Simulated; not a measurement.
Step 13 of a relaxation of a melt-quenched model of amorphous Si24O48H2. It is a model cell: composition and starting density were chosen by hand, and all elements were melted together.

```xyz
74
Lattice="10.1388 -0.2456 0.1537 -0.2456 9.9737 0.1098 0.1537 0.1098 10.8724" Properties=species:S:1:pos:R:3 pbc="T T T"
Si     5.1799     8.9918     4.6685
Si     3.4250     0.2995     6.4048
Si     5.7364     9.7437     7.9375
Si     1.4870     6.0173     2.0344
Si     5.3108     9.2189     1.7191
Si     2.1825     9.7307     9.3333
Si     1.7322     3.9540     9.0760
Si     9.0203     7.3393     6.0859
Si     9.9338     5.3493    10.9786
Si     3.3574     5.1226     6.7258
Si     8.6108     3.0372     1.9082
Si     7.4152     9.8405    10.3577
Si     3.5391     2.1955    10.6716
Si     5.7081     2.1637     1.6879
Si     8.7733     0.2161     6.3100
Si     2.3832     2.9693     5.1238
Si     8.0561     6.9992     9.1059
Si     3.3137     7.4977     0.0944
Si     1.2690     5.7837     5.0867
Si     1.5374     2.8488     2.1791
Si     5.1492     6.6662     8.6958
Si     6.5496     4.2299     3.5894
Si     6.4446     6.3620     4.8256
Si    10.0485     1.1347     9.0560
O      3.5382     0.7748     9.8801
O      0.1603     6.4408     1.1695
O      7.9384     6.9000     4.9487
O      2.2690     2.0004     0.9991
O      8.0334     8.4182     9.8735
O      8.3701     7.1949     7.5480
O      8.6070     1.3742     5.1741
O      8.7419     4.1579     0.7460
O      0.5826     2.8517     8.7610
O      4.8588     2.5597     0.3550
O      4.1822     6.5095     9.9990
O      8.0795     3.7954     3.2911
O      6.6323     6.2136     9.2018
O      0.0531     6.4853     5.8802
O      9.3427     8.9018     5.7881
O      2.2604     2.4198     3.5827
O      5.1075     0.7325     2.1558
O      9.6978     0.7426     7.5317
O      4.3976     8.6204     0.5202
O      6.4057     0.3298     9.3053
O      8.7762     1.0592    10.0826
O      5.1748     8.2074     8.1464
O      6.3513     4.7189     5.1351
O      2.2734     8.2970    10.1037
O      2.7818     6.7850     1.4467
O      7.3320     2.1190     1.4607
O      0.9588     0.3374     9.5631
O      6.7878     9.4489     1.0280
O      6.3665     5.9153     3.1014
O      1.1426     4.1116     5.1736
O      5.1400     8.2306     2.9909
O      3.5524     9.3424     5.2321
O      4.8524     0.7265     7.1484
O      1.1207     4.8771    10.2487
O      1.1961     6.3762     3.5787
O      4.6662     5.6292     7.5313
O      5.4449     3.2958     2.8806
O      2.4701     1.6015     6.0185
O      2.6818     6.2452     5.7511
O      3.1318     3.3235     9.5860
O     10.0419     2.3277     2.2478
O      9.2081     6.0982     9.7699
O      2.1327     4.8045     7.7713
O      5.2779     7.3047     5.3025
O      3.6635     3.8350     5.7287
O      7.0881     9.7088     7.0219
O      2.3492     9.5145     7.7243
O      1.8188     4.4280     1.9698
H      5.7198     6.5012     2.6354
H      9.0496     2.2203     5.3586
```

Level of theory: PBE, scalar-relativistic without spin-orbit coupling (plane waves to 420 eV, PAW). Sampling: the zone centre alone; Fermi-Dirac width 0.02 eV; no spin polarisation.

Q: Give the forces on the atoms.

A: 
```csv
atom,Fx,Fy,Fz
Si1,-0.07,-0.14,0.00
Si2,0.05,-0.07,-0.05
Si3,0.27,-0.02,-0.14
Si4,-0.06,-0.06,0.09
Si5,0.07,0.08,0.05
Si6,0.05,-0.04,0.08
Si7,-0.03,-0.15,0.05
Si8,-0.11,-0.04,-0.07
Si9,-0.10,-0.13,0.15
Si10,0.02,0.04,0.02
Si11,-0.03,0.04,0.12
Si12,-0.12,0.01,0.16
Si13,-0.01,-0.05,0.01
Si14,0.02,-0.07,0.04
Si15,-0.09,-0.12,0.05
Si16,0.01,0.03,0.03
Si17,-0.13,-0.10,0.03
Si18,0.03,0.08,-0.13
Si19,-0.15,-0.02,-0.01
Si20,-0.02,-0.06,-0.04
Si21,0.02,0.01,-0.01
Si22,-0.04,-0.19,0.01
Si23,-0.12,-0.08,0.27
Si24,0.15,-0.04,-0.04
O25,-0.01,-0.03,-0.05
O26,0.03,-0.05,0.02
O27,0.05,-0.08,-0.06
O28,0.03,0.04,0.01
O29,0.12,0.09,-0.20
O30,-0.02,0.00,0.01
O31,0.06,0.14,0.04
O32,0.10,-0.09,-0.16
O33,-0.12,0.03,0.13
O34,0.01,-0.03,0.01
O35,-0.07,-0.06,-0.04
O36,-0.11,0.07,-0.06
O37,0.04,0.07,0.01
O38,0.19,0.04,0.11
O39,-0.02,0.01,0.04
O40,0.01,0.01,0.01
O41,0.00,0.02,-0.11
O42,-0.18,0.11,0.18
O43,-0.05,-0.01,-0.01
O44,0.04,-0.01,0.05
O45,-0.01,-0.01,-0.04
O46,-0.02,0.01,0.00
O47,0.18,0.12,-0.01
O48,0.06,0.03,0.04
O49,0.01,0.04,0.02
O50,-0.09,0.03,0.04
O51,-0.06,-0.01,-0.14
O52,0.00,-0.04,-0.06
O53,0.29,-0.26,0.05
O54,0.03,-0.02,-0.03
O55,0.08,0.08,-0.05
O56,-0.10,0.01,0.01
O57,-0.07,0.04,0.02
O58,0.15,0.25,-0.15
O59,0.05,0.05,-0.03
O60,-0.01,-0.01,0.00
O61,0.07,0.06,-0.06
O62,-0.02,-0.04,0.00
O63,0.06,0.00,-0.02
O64,-0.01,0.03,0.08
O65,0.01,-0.03,0.01
O66,0.03,0.07,0.04
O67,0.01,-0.04,-0.09
O68,0.03,0.10,-0.02
O69,-0.01,0.01,-0.01
O70,0.06,0.09,0.05
O71,0.01,0.02,0.02
O72,-0.04,0.05,0.00
H73,-0.36,0.31,-0.20
H74,-0.04,-0.11,-0.04
```
(forces in eV/Å)
